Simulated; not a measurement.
A computed series for OsCl4: element substitutions

Take OsCl$_{4}$ (space group Cmmm, No. 65; a = 8.092 Å, b = 8.739 Å, c = 3.578 Å; ferromagnetic; made of chains) as the base.

Each row replaces one element on all its sites; cell and atoms are relaxed.

Calculations: PBEsol, without spin-orbit coupling.

Only one of these has a band gap in these runs. Which?
(A) Os → Co
(B) Os → Ir
(C) Os → Sn

C, Os → Sn. Computed: Os → Co: zero; Os → Ir: zero; Os → Sn: 1.95 eV

With Os present, leaving out spin-orbit coupling can change the band edges. Stability against distortions was not tested. CoCl4, IrCl4 and SnCl4 are hypothetical in this structure. No Hubbard U is applied and the magnetic state is the run's own (CoCl4 weakly magnetic); other magnetic orders, which need larger cells, were not tried and can change the gap. Spin-polarised in the final run: CoCl4 and base; the other runs are not. IrCl4 has an odd electron count and was run without spin, so it could not show a gap here. No dispersion term is included in the PBEsol runs. IrCl4 has a high density of states at the Fermi level and may be magnetic at this level. A zero or small gap of OsCl4 can be the functional's error rather than a property of the material.
